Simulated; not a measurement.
**Cr2GeC: isotropic strain −1.95 %**

Base system: Cr$_{2}$GeC (space group P6_3/mmc, No. 194; a = 2.8986 Å, c = 11.8915 Å; non-magnetic; a cell from a computed database, its experimental status unchecked).

Perturbation: the cell is scaled by 0.9805 in all directions, atoms relaxed at fixed cell.

Computed with plane-wave PAW DFT at the PBEsol level (unnamed code 420 eV), spin-orbit coupling left out. k-mesh 18×18×4 (Γ-centred); smearing 0.05 eV (Fermi–Dirac).

```csv
quantity,base,changed,shift
space group,P6_3/mmc (No. 194),P6_3/mmc (No. 194),–
shortest interatomic distance,1.959 Å,1.932 Å,-0.027 Å
energy relative to the base (free energy F),0 meV/atom,+27 meV/atom,+27 meV/atom
"pressure (mean of the normal stresses, compression positive)",0.0 GPa,14.9 GPa,+14.9 GPa
band gap,zero,zero,–
```

Final structure:

```
CELL_PARAMETERS angstrom
      2.84207     0.00000     0.00000
     -1.42104     2.46131     0.00000
      0.00000     0.00000    11.65963
ATOMIC_POSITIONS crystal
  Cr 0.66667 0.33333 0.58741
  Cr 0.33333 0.66667 0.41259
  Cr 0.33333 0.66667 0.08741
  Cr 0.66667 0.33333 0.91259
  Ge 0.66667 0.33333 0.25000
  Ge 0.33333 0.66667 0.75000
  C  0.00000 0.00000 0.50000
  C  0.00000 0.00000 0.00000
```

No phonon test of stability was made. Starting moments died away, wholly or in part, for the base; another magnetic solution may exist. All final runs are without spin polarisation. Cr2GeC has a high density of states at the Fermi level and may be magnetic at this level.
